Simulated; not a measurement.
CsCl-type TlI (high-temperature phase) was calculated with PBE-D3(BJ) (plane waves, PAW).

Settings: plane-wave cutoff 520 eV, scalar-relativistic PAW data made under PBE.

Computed at the level's own relaxed cell.

**Question.** What does this level give for the lattice parameter a?

**Answer.** 
- lattice parameter a: 4.192 Å

Note: a distance lies near a switch of the dispersion term, which can move the cell.

Spin–orbit coupling is not included; it can shift volumes and moduli of such heavy elements.

The computed numbers hold no vibrational or temperature effects.

Cost on a shared machine: roughly 30 core-seconds.
